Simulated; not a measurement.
# MgO, response to strain

Base system: MgO in the rock salt structure (space group Fm-3m, No. 225).

```
CELL_PARAMETERS angstrom
      0.00000     2.12687     2.12687
      2.12687     0.00000     2.12687
      2.12687     2.12687     0.00000
ATOMIC_POSITIONS crystal
  Mg 0.00000 0.00000 0.00000
  O  0.50000 0.50000 0.50000
```

Cartesian axes are those of the cell as printed.

Strains are applied to the cell and any free atomic positions relax; under biaxial strain the out-of-plane vector relaxes too.

Method: DFT with PBE, PAW potentials and a 420 eV plane-wave cutoff, without spin-orbit coupling.

| biaxial strain, plane normal [001], relaxed out of plane (%) | out-of-plane strain (%) |
|---|---|
| 0 | 0.00 |
| 1 | -0.65 |
| 2 | ? |
| 2.5 | -1.56 |
| 3 | -1.85 |

Task: Fit ε⊥ = −νε + γε² (strains in %) to the rows shown and predict the withheld row.

Result: Least squares on the printed values gives ν = 0.67 (the biaxial Poisson response) and γ = 0.016 (largest residual 0.00 %); this predicts -1.27 %, and the run gives -1.27 %, in agreement.

No phonon test of stability was made.
